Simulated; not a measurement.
Input:

```xyz
2
Lattice="0.0000 3.3439 3.0785 3.3439 0.0000 3.0785 3.3439 3.3439 0.0000" Properties=species:S:1:pos:R:3 pbc="T T T"
Sn     0.0000     0.0000     0.0000
Sn     1.6719     1.6719     1.5392
```

Level of theory: PBEsol, rigid bands (plane waves, PAW, scalar-relativistic). Condition of this run: uniaxial stress zz = 2 GPa (compression positive) (the target of the relaxation). How the cell was made: cell and atoms relaxed with PBEsol, then loaded as said.

Is this a good metal at this level?

No, it is a semimetal at most. This is grey tin (diamond structure, strongly strained by the load along z), which unstrained is a zero-gap semimetal in experiment too. No gap shows at this level: the valence and conduction bands overlap by roughly 0.2 eV on the mesh. On a 12×12×12 k-mesh, N(E_F) is roughly 0.15 states/eV a cell at 300 K and the Drude plasma energy along the best axis roughly 1.6 eV, against 9 to 13 eV for Cu, Ag and Al at such levels. Both values depend on the mesh: with only every second k-point, the bands look gapped.

Spin-orbit coupling is left out; it can open or close a small gap.
